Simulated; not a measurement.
The parent structure is CdTe in the zinc blende structure (space group F-43m, No. 216).

```cif
data_CdTe
_chemical_formula_sum 'Te1 Cd1'
_space_group_name_H-M_alt 'P 1'
_space_group_IT_number 1
_cell_length_a 4.58879
_cell_length_b 4.58879
_cell_length_c 4.58879
_cell_angle_alpha 60.000
_cell_angle_beta 60.000
_cell_angle_gamma 60.000
loop_
_space_group_symop_operation_xyz
  'x, y, z'
loop_
_atom_site_label
_atom_site_type_symbol
_atom_site_fract_x
_atom_site_fract_y
_atom_site_fract_z
_atom_site_occupancy
Te1 Te 0.75000 0.75000 0.75000 1
Cd1 Cd 0.00000 0.00000 0.00000 1
```

Levels (PAW, earlier PAW set): PBEsol (420 eV, without spin-orbit coupling); PBEsol+SOC (420 eV, with spin-orbit coupling).

Its gap is 0.65 eV with PBEsol and 0.38 eV with PBEsol+SOC.

Perturbation: full substitution Cd → Be; the structure is relaxed again.

With PBEsol the gap becomes 1.84 eV.

Problem. If the PBEsol+SOC correction stayed the same, what would the PBEsol+SOC gap be, and what does the PBEsol+SOC run give?

Solution. A rigid correction of -0.27 eV gives 1.57 eV. The PBEsol+SOC run gives 1.54 eV, so the two effects roughly add.

Single points use the geometry relaxed with PBEsol. Differences between runs with and without spin-orbit coupling are approximate. With Te present, leaving out spin-orbit coupling can change the band edges. No phonon test of stability was made.
